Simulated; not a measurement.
A Al slab with (100) faces (7 atoms a cell, 7 planes), at the in-plane lattice given

Calculation: PBE with D3(BJ) dispersion (plane waves to 420 eV, PAW).

Model: 7-atom slab, 10x10x1 mesh, Fermi-Dirac 0.1 eV, dipole correction, 3 atoms held, the rest relaxed; no symmetry held; no spin, no spin-orbit, no U.

End structure:

```
CELL_PARAMETERS angstrom
      2.86378     0.00000     0.00000
      0.00000     2.86378     0.00000
      0.00000     0.00000    33.50000
ATOMIC_POSITIONS crystal
  Al 0.00000 0.00000 0.23881
  Al 0.50000 0.50000 0.29925
  Al 0.00000 0.00000 0.35970
  Al 0.50034 0.50022 0.41869
  Al 0.00067 0.00038 0.47761
  Al 0.50172 0.50128 0.53749
  Al 0.00171 0.00104 0.59806
```

| Quantity | Value |
|---|---|
| work function of the top face | 4.27 eV |
| cost | about 2.8 core-minutes (a rough figure) |
